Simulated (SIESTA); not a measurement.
A short convergence ladder for PbI₂ (P3m1, 3 atoms in the cell)

```yaml
crystal:
  lattice:
    - [2.29140, -3.96882, 0.00000]
    - [2.29140, 3.96882, 0.00000]
    - [0.00000, 0.00000, 7.01490]
  atoms:
    - { symbol: Pb, position: [0.00000, 0.00000, 0.00713] }
    - { symbol: I, position: [0.33333, 0.66667, 0.26800] }
    - { symbol: I, position: [0.66667, 0.33333, 0.73200] }
```

Base method: GGA PBE, numerical atomic orbitals DZP, PseudoDojo PBE standard norm-conserving potentials (rewritten from UPF to PSML) in SIESTA 5.4.2.

Base settings: XC.functional = GGA; XC.authors = PBE; potentials = PseudoDojo PBE standard; PAO.BasisSize = DZP; PAO.EnergyShift = 0.01 Ry; MeshCutoff = 350 Ry; kgrid.MonkhorstPack = 6 6 4; OccupationFunction = FD; ElectronicTemperature = 10 meV; MaxSCFIterations = 150.

**The width of Fermi-Dirac smearing**

The mesh stays at the base's, so the ladder's end is converged at best in this setting alone.

Only quantities that move along the ladder and can be compared are tabulated.

| ElectronicTemperature | free energy less the last step's (meV/atom) | pressure (GPa) | largest difference of a force vector from the last step's (eV/Å) | gap on the mesh (eV) |
|---|---|---|---|---|
| 1000 meV | -475.37 | 2.38 | 0.598 | 2.551 |
| 500 meV | -32.09 | 0.25 | 0.073 | 2.360 |
| 200 meV | -0.07 | -0.01 | 0.000 | 2.325 |
| 100 meV | 0.00 | -0.01 | 0.000 | 2.325 |
| 20 meV | 0.00 | -0.01 | 0.000 | 2.325 |

Widest ElectronicTemperature that holds the free energy within 5 meV/atom of the last step, with all finer ones: 200 meV; the step before is off by 32 meV/atom.

Widest ElectronicTemperature that holds the pressure within 0.1 GPa of the last step, with all finer ones: 200 meV; the step before is off by 0.26 GPa.

Widest ElectronicTemperature that holds the gap on the mesh within 0.01 eV of the last step, with all finer ones: 200 meV; the step before is off by 0.035 eV.

On the base run: the starting cell has typed, rounded lattice constants, without a prior relaxation at this level. Its lattice was rescaled by up to half a per cent. One atom was moved a little off its site on purpose. Spin-orbit coupling is off. Values carry the incompleteness of an atom-centred basis.
